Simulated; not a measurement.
Consider a (0001) superlattice of 3 layers of CdSe and 17 of MgTe (both in the wurtzite type), in-plane lattice that of MgTe; the cell holds Cd3Se3Mg17Te17 (MgTe held in this type, which need not be the stable form).

Calculation: PBE (plane waves to 420 eV, PAW). Scalar-relativistic, without spin–orbit coupling; with elements this heavy it can move edges by tenths of an eV. Its k-point mesh 6×6×1, Fermi–Dirac width 0.01 eV.

Q: Predict its period and gap.

A: 
- period: 73.94 Å
- in-plane lattice vector: 4.609 Å
- strain of bulk CdSe held on this lattice, in plane and along the normal: +5.16 %, then -4.29 %
- PBE gap of the superlattice over the mesh and listed points off it: 0.92 eV
